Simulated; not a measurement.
zinc blende ZnS, (001) cell, strained to ZnSe +1.0% (held in plane at the lattice of ZnSe strained by +1 %): strain +6.37 and +6.37 % in plane, -7.74 % along the normal after relaxing.

```yaml
crystal:
  lattice:
    - [4.09451, 0.00000, 0.00000]
    - [0.00000, 4.09451, 0.00000]
    - [0.00000, 0.00000, 5.02217]
  atoms:
    - { symbol: Zn, position: [0.00000, 0.00000, 0.00000] }
    - { symbol: S, position: [0.50000, 0.00000, 0.25000] }
    - { symbol: Zn, position: [0.50000, 0.50000, 0.50000] }
    - { symbol: S, position: [0.00000, 0.50000, 0.75000] }
```

Values marked by level come from PBE (plane waves to 420 eV, PAW); r2SCAN (plane waves to 500 eV, PAW); PBE with spin-orbit coupling (plane waves to 420 eV, PAW); HSE06 (plane waves to 420 eV, PAW); HSE06 with spin-orbit coupling (plane waves to 420 eV, PAW). Geometries and values that name no level are of the first. Values not marked SOC have no spin–orbit coupling; PBE gaps are too small against experiment. Its k-point mesh 8×8×6, Fermi–Dirac width 0.01 eV. HSE06 ran on meshes of its own (5×5×4, 4×4×3); its edges and gaps are taken over the mesh and over extra points off it, mostly where PBE has its edges.

All levels ran on one geometry.

| level | mesh | gap (eV) | valence edge over the mean potential (eV) | conduction edge (eV) |
|---|---|---|---|---|
| PBE | 8×8×6 | 1.54 | 2.02 | 3.55 |
| r2SCAN | 8×8×6 | 2.07 | 1.75 | 3.82 |
| HSE06 | 5×5×4 | ? | ? | ? |
| PBE+SOC | 8×8×6 | 1.53 | 2.02 | 3.55 |
| HSE06+SOC | 4×4×3 | ? | ? | ? |

Fill in the missing entries.


- HSE06, gap (eV): 2.71
- HSE06, valence edge over the mean potential (eV): 1.31
- HSE06, conduction edge (eV): 4.03
- HSE06+SOC, gap (eV): 2.71
- HSE06+SOC, valence edge over the mean potential (eV): 1.32
- HSE06+SOC, conduction edge (eV): 4.03
